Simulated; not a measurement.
TaSe2 (P6₃/mmc, No. 194; undistorted form, which takes a superstructure on cooling)

Calculation: PBE (plane waves, PAW).

Settings: plane-wave cutoff 500 eV, scalar-relativistic PAW data made under PBE.

Cell: relaxed at this level.

- equilibrium volume per atom = 24.76 Å³/atom
- lattice constant a = 3.471 Å
- c axis length = 14.234 Å

Note: the volume lies 14 % above that of the published cell; the cell has widely spaced layers and the level no dispersion term, so their spacing and the moduli can rest on weak binding.

Spin–orbit coupling is not included.

Computed values are for the static lattice.

The result took very roughly 15 core-minutes.
